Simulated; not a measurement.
Time series of an NVE run of composition Si7Ge, cell Si56Ge8, held well above this temperature first, at a temperature that wasn't checked against the liquidus, so perhaps supercooled [in the run: it was liquid; density 2.91 g/cm³]. All values below come from PBE (plane waves, PAW). Free energies are counted from the first row's. On the run's last frame a denser k-mesh moved the forces by 0.105 eV/Å rms, the static pressure by 0.02 GPa and the free energy by 7 meV/atom, which is about how far such values are converged.

```json
[
 {"t (fs)": "0.0", "F − F0 (eV)": "0.000", "E_kin (eV)": "15.094", "P (GPa)": "-0.89"},
 {"t (fs)": "228.0", "F − F0 (eV)": "3.853", "E_kin (eV)": "11.250", "P (GPa)": "2.08"},
 {"t (fs)": "456.0", "F − F0 (eV)": "0.429", "E_kin (eV)": "14.669", "P (GPa)": "0.23"},
 {"t (fs)": "684.0", "F − F0 (eV)": "1.381", "E_kin (eV)": "13.722", "P (GPa)": "0.60"},
 {"t (fs)": "912.0", "F − F0 (eV)": "0.304", "E_kin (eV)": "14.792", "P (GPa)": "1.59"},
 {"t (fs)": "1140.0", "F − F0 (eV)": "-0.470", "E_kin (eV)": "15.569", "P (GPa)": "-0.16"},
 {"t (fs)": "1368.0", "F − F0 (eV)": "2.080", "E_kin (eV)": "13.022", "P (GPa)": "-1.27"},
 {"t (fs)": "1596.0", "F − F0 (eV)": "1.471", "E_kin (eV)": "13.627", "P (GPa)": "0.68"},
 {"t (fs)": "1824.0", "F − F0 (eV)": "2.893", "E_kin (eV)": "12.206", "P (GPa)": "0.76"},
 {"t (fs)": "2052.0", "F − F0 (eV)": "0.623", "E_kin (eV)": "14.472", "P (GPa)": "-0.54"},
 {"t (fs)": "2280.0", "F − F0 (eV)": "1.234", "E_kin (eV)": "13.868", "P (GPa)": "0.21"},
 {"t (fs)": "2508.0", "F − F0 (eV)": "1.856", "E_kin (eV)": "13.244", "P (GPa)": "1.42"},
 {"t (fs)": "2736.0", "F − F0 (eV)": "1.802", "E_kin (eV)": "13.299", "P (GPa)": "0.48"},
 {"t (fs)": "2964.0", "F − F0 (eV)": "-1.048", "E_kin (eV)": "16.148", "P (GPa)": "0.34"},
 {"t (fs)": "3192.0", "F − F0 (eV)": "-0.118", "E_kin (eV)": "15.208", "P (GPa)": "-0.40"},
 {"t (fs)": "3420.0", "F − F0 (eV)": "2.215", "E_kin (eV)": "12.886", "P (GPa)": "0.99"},
 {"t (fs)": "3648.0", "F − F0 (eV)": "1.468", "E_kin (eV)": "13.637", "P (GPa)": "1.60"},
 {"t (fs)": "3876.0", "F − F0 (eV)": "2.308", "E_kin (eV)": "12.795", "P (GPa)": "0.48"},
 {"t (fs)": "4104.0", "F − F0 (eV)": "1.398", "E_kin (eV)": "13.698", "P (GPa)": "0.11"},
 {"t (fs)": "4332.0", "F − F0 (eV)": "1.571", "E_kin (eV)": "13.533", "P (GPa)": "0.16"},
 {"t (fs)": "4560.0", "F − F0 (eV)": "1.062", "E_kin (eV)": "14.038", "P (GPa)": "-0.23"},
 {"t (fs)": "4788.0", "F − F0 (eV)": "0.477", "E_kin (eV)": "14.623", "P (GPa)": "-1.45"},
 {"t (fs)": "5016.0", "F − F0 (eV)": "1.301", "E_kin (eV)": "13.804", "P (GPa)": "1.33"},
 {"t (fs)": "5244.0", "F − F0 (eV)": "1.103", "E_kin (eV)": "13.998", "P (GPa)": "0.16"},
 {"t (fs)": "5472.0", "F − F0 (eV)": "2.909", "E_kin (eV)": "12.197", "P (GPa)": "0.71"},
 {"t (fs)": "5700.0", "F − F0 (eV)": "2.082", "E_kin (eV)": "13.015", "P (GPa)": "0.91"},
 {"t (fs)": "5928.0", "F − F0 (eV)": "2.061", "E_kin (eV)": "13.036", "P (GPa)": "0.38"},
 {"t (fs)": "6156.0", "F − F0 (eV)": "2.790", "E_kin (eV)": "12.308", "P (GPa)": "1.21"},
 {"t (fs)": "6384.0", "F − F0 (eV)": "1.715", "E_kin (eV)": "13.381", "P (GPa)": "1.88"},
 {"t (fs)": "6612.0", "F − F0 (eV)": "-0.090", "E_kin (eV)": "15.188", "P (GPa)": "0.04"},
 {"t (fs)": "6840.0", "F − F0 (eV)": "1.864", "E_kin (eV)": "13.235", "P (GPa)": "0.49"},
 {"t (fs)": "7068.0", "F − F0 (eV)": "0.360", "E_kin (eV)": "14.735", "P (GPa)": "-0.04"},
 {"t (fs)": "7296.0", "F − F0 (eV)": "1.393", "E_kin (eV)": "13.706", "P (GPa)": "-0.66"},
 {"t (fs)": "7524.0", "F − F0 (eV)": "2.314", "E_kin (eV)": "12.792", "P (GPa)": "-0.06"}
]
```

Q: Estimate the mean temperature and pressure of the run and judge its energy conservation.

A: With 3N − 3 = 189 degrees of freedom, T = 2⟨E_kin⟩/((3N − 3)k_B) = 1690 ± 4 K over all steps; mean pressure 0.23 ± 0.03 GPa; F + E_kin drifts by 0.00 meV/atom per ps, negligible against the kinetic energy.
